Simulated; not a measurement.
For BeF₂ (P3₁21, No. 152), LDA (PAW) gives:

```
Property                              Value
-----------------------------  ------------
lattice constant a                  4.584 Å
lattice parameter c                 5.040 Å
bulk modulus                       25.6 GPa
cohesive energy                6.01 eV/atom
band gap at the measured cell       8.16 eV
```

Q: What does r²SCAN (PAW) give for the same quantities?

A: 
- lattice constant a: 4.680 Å (increases by 2.1 %)
- lattice parameter c: 5.138 Å (increases by 1.9 %)
- bulk modulus: 23.9 GPa (decreases by 6.6 %)
- cohesive energy: 5.36 eV/atom (falls by 0.65 eV/atom)
- band gap at the measured cell: 9.30 eV (increases by 1.14 eV)

Changes are worked out from the printed values.

Unless a cell is named, each level is at its own relaxed cell (LDA 10.19, r²SCAN 10.83 Å³/atom).

Density-functional gaps are differences of (generalised) Kohn–Sham levels.

The program's density-functional and Hartree–Fock values are scalar-relativistic unless marked +SOC, with PAW data made under PBE.
